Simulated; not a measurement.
```
CELL_PARAMETERS angstrom
      3.94120     0.00000     0.00000
      0.00000     3.94120     0.00000
      0.00000     0.00000    58.00135
ATOMIC_POSITIONS crystal
  Ba 0.00000 0.00000 0.99973
  O  0.50000 0.50000 0.99254
  Ba 0.50000 0.50000 0.04955
  O  0.00000 0.00000 0.04871
  Ba 0.00000 0.00000 0.09679
  O  0.50000 0.50000 0.09494
  Ba 0.50000 0.50000 0.14460
  O  0.00000 0.00000 0.14447
  Ba 0.00000 0.00000 0.19194
  O  0.50000 0.50000 0.19207
  Ba 0.50000 0.50000 0.23975
  O  0.00000 0.00000 0.24160
  Ba 0.00000 0.00000 0.28699
  O  0.50000 0.50000 0.28783
  Ba 0.50000 0.50000 0.33681
  O  0.00000 0.00000 0.34400
  Y  0.00000 0.00000 0.38415
  As 0.50000 0.50000 0.38983
  Y  0.50000 0.50000 0.43948
  As 0.00000 0.00000 0.43882
  Y  0.00000 0.00000 0.48989
  As 0.50000 0.50000 0.49053
  Y  0.50000 0.50000 0.54110
  As 0.00000 0.00000 0.54111
  Y  0.00000 0.00000 0.59196
  As 0.50000 0.50000 0.59202
  Y  0.50000 0.50000 0.64285
  As 0.00000 0.00000 0.64284
  Y  0.00000 0.00000 0.69369
  As 0.50000 0.50000 0.69370
  Y  0.50000 0.50000 0.74458
  As 0.00000 0.00000 0.74452
  Y  0.00000 0.00000 0.79543
  As 0.50000 0.50000 0.79542
  Y  0.50000 0.50000 0.84665
  As 0.00000 0.00000 0.84601
  Y  0.00000 0.00000 0.89706
  As 0.50000 0.50000 0.89772
  Y  0.50000 0.50000 0.95238
  As 0.00000 0.00000 0.94671
```

Calculation: PBE (plane waves to 420 eV, PAW). No spin–orbit coupling. Its k-point mesh 9×9×1, Fermi–Dirac width 0.05 eV.

Task: This cell holds two materials in layers. Name them, and give its gap.

Result: A (001) superlattice of 8 layers of BaO and 12 of YAs (both in the rock salt type), in-plane lattice that of BaO; the cell holds Ba8O8Y12As12.
The strain of bulk YAs held on this lattice, in plane and along the normal is -4.31 %, then +1.20 %, the PBE gap of the superlattice by band count is none or nearly none, so that it is metallic at this level and the band offsets is not given, since the middle of a layer isn't like its bulk (the averaged potential bends, or planes rumple or pair).
